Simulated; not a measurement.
The reference is BeTe in the zinc blende structure (space group F-43m, No. 216; a = 5.604 Å). Axes: x, y, z lie along the cube axes.

The values are results of an electronic-structure code, PBEsol, PAW, cutoff 420 eV, no SOC, not measurements.

Before the change:

Valence-band top at Γ: 0.00, 0.00, 0.00 eV
Pressure: 0.1 kbar
Band gap: 1.84 eV

Now apply this change: biaxial strain +3.00 %, plane normal [001], relaxed out of plane (Cartesian); in-plane vectors clamped, the third vector and the atoms free.

### Question
What happens to the valence-band top at Γ, out-of-plane strain, pressure and band gap?

### Answer
The valence-band top at Γ (three highest levels, from the VBM) goes from 0.00, 0.00, 0.00 eV to 0.00, -0.26, -0.26 eV; the out-of-plane strain amounts to -2.48 %; the pressure (mean of the normal stresses, compression positive) shrinks by 19.4 kbar, from 0.1 kbar to -19.3 kbar; the band gap drops by 0.313 eV to 1.52 eV.

With Te present, leaving out spin-orbit coupling can change the band edges. No phonon test of stability was made.
